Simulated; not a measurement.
Start of a relaxation of Al (face-centred cubic start, 16-atom cell) (held in this type by symmetry, stable or not):

```yaml
crystal:
  lattice:
    - [4.03893, 4.03893, 4.03893]
    - [4.03893, -4.03893, 4.03893]
    - [4.03893, -4.03893, -4.03893]
  atoms:
    - { symbol: Al, position: [0.00000, 0.75000, 0.75000] }
    - { symbol: Al, position: [0.25000, 0.00000, 0.75000] }
    - { symbol: Al, position: [0.00000, 0.50000, 0.50000] }
    - { symbol: Al, position: [0.50000, 0.25000, 0.75000] }
    - { symbol: Al, position: [0.25000, 0.75000, 0.50000] }
    - { symbol: Al, position: [0.75000, 0.50000, 0.75000] }
    - { symbol: Al, position: [0.00000, 0.25000, 0.25000] }
    - { symbol: Al, position: [0.50000, 0.00000, 0.50000] }
    - { symbol: Al, position: [0.25000, 0.50000, 0.25000] }
    - { symbol: Al, position: [0.75000, 0.25000, 0.50000] }
    - { symbol: Al, position: [0.50000, 0.75000, 0.25000] }
    - { symbol: Al, position: [0.00000, 0.00000, 0.00000] }
    - { symbol: Al, position: [0.25000, 0.25000, 0.00000] }
    - { symbol: Al, position: [0.75000, 0.00000, 0.25000] }
    - { symbol: Al, position: [0.50000, 0.50000, 0.00000] }
    - { symbol: Al, position: [0.75000, 0.75000, 0.00000] }
```

Level of theory: r2SCAN (plane waves to 500 eV, PAW). Scalar-relativistic, without spin–orbit coupling. Its k-point mesh 6×6×6, Fermi–Dirac width 0.05 eV.

Held fixed: nothing of the cell; free forces relaxed under 0.03 eV/Å.

Q: What does it relax into, and how much energy is released?

A: The energy falls by 0.084 eV, and the end has space group Fm-3m, which the start had and the run cannot lower.

```yaml
crystal:
  lattice:
    - [3.99389, 3.99389, 3.99389]
    - [3.99389, -3.99389, 3.99389]
    - [3.99389, -3.99389, -3.99389]
  atoms:
    - { symbol: Al, position: [0.00000, 0.75000, 0.75000] }
    - { symbol: Al, position: [0.25000, 0.00000, 0.75000] }
    - { symbol: Al, position: [0.00000, 0.50000, 0.50000] }
    - { symbol: Al, position: [0.50000, 0.25000, 0.75000] }
    - { symbol: Al, position: [0.25000, 0.75000, 0.50000] }
    - { symbol: Al, position: [0.75000, 0.50000, 0.75000] }
    - { symbol: Al, position: [0.00000, 0.25000, 0.25000] }
    - { symbol: Al, position: [0.50000, 0.00000, 0.50000] }
    - { symbol: Al, position: [0.25000, 0.50000, 0.25000] }
    - { symbol: Al, position: [0.75000, 0.25000, 0.50000] }
    - { symbol: Al, position: [0.50000, 0.75000, 0.25000] }
    - { symbol: Al, position: [0.00000, 0.00000, 0.00000] }
    - { symbol: Al, position: [0.25000, 0.25000, 0.00000] }
    - { symbol: Al, position: [0.75000, 0.00000, 0.25000] }
    - { symbol: Al, position: [0.50000, 0.50000, 0.00000] }
    - { symbol: Al, position: [0.75000, 0.75000, 0.00000] }
```
